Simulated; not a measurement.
## MgTe: response to strain

Start from MgTe in the zinc blende structure (space group F-43m, No. 216; a = 6.439 Å). Axes: x, y, z lie along the cube axes.

Strains are applied to the cell and any free atomic positions relax; under biaxial strain the out-of-plane vector relaxes too.

The values are results of PBEsol (PAW, spin-orbit coupling left out), not measurements.

Notes on the quantities. pressure: mean of the normal stresses, compression positive.

```json
[
 {"case": "base", "out-of-plane strain": "–", "pressure": "-0.01 GPa"},
 {"case": "biaxial strain −3.00 %, plane normal [001], relaxed out of plane", "out-of-plane strain": "+3.95 %", "pressure": "0.75 GPa"},
 {"case": "biaxial strain −2.50 %, plane normal [001], relaxed out of plane", "out-of-plane strain": "+3.31 %", "pressure": "0.61 GPa"},
 {"case": "biaxial strain −2.00 %, plane normal [001], relaxed out of plane", "out-of-plane strain": "+2.66 %", "pressure": "0.48 GPa"},
 {"case": "biaxial strain −1.00 %, plane normal [001], relaxed out of plane", "out-of-plane strain": "+1.34 %", "pressure": "0.23 GPa"},
 {"case": "biaxial strain +0.50 %, plane normal [001], relaxed out of plane", "out-of-plane strain": "-0.72 %", "pressure": "-0.11 GPa"},
 {"case": "biaxial strain +1.00 %, plane normal [001], relaxed out of plane", "out-of-plane strain": "-1.44 %", "pressure": "-0.21 GPa"},
 {"case": "biaxial strain +1.50 %, plane normal [001], relaxed out of plane", "out-of-plane strain": "-2.17 %", "pressure": "-0.31 GPa"},
 {"case": "biaxial strain +2.00 %, plane normal [001], relaxed out of plane", "out-of-plane strain": "(withheld)", "pressure": "(withheld)"},
 {"case": "biaxial strain +2.50 %, plane normal [001], relaxed out of plane", "out-of-plane strain": "-3.67 %", "pressure": "-0.50 GPa"}
]
```

**Question.** Some entries are withheld; estimate them.

**Answer.** 
- biaxial strain +2.00 %, plane normal [001], relaxed out of plane, out-of-plane strain: -2.91 %
- biaxial strain +2.00 %, plane normal [001], relaxed out of plane, pressure: -0.41 GPa

No phonon test of stability was made.
